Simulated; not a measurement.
# C axis length of ZnSnP₂ (I-42d, No. 122, 8 atoms in the primitive cell; c axis of the conventional body-centred cell; start mp-4175) at several levels of theory

No measured value is used here.

```
level (code)           value (Å)
---------------------  ---------
LDA              11.184
PBE              11.435
PBEsol           11.283
PBE-D3(BJ)       11.298
r²SCAN           11.327
r²SCAN+rVV10     11.286
```

PBE, PBE-D3(BJ): the relaxation could not lower the start's symmetry, so the cell can be a saddle point above a distorted one. Cutoffs differ between the levels. The program's density-functional and Hartree–Fock values are scalar-relativistic unless marked +SOC, with PAW data made under PBE.

A start named mp-… is a Materials Project structure, which need not be a measured phase.

The program is a first-principles code.
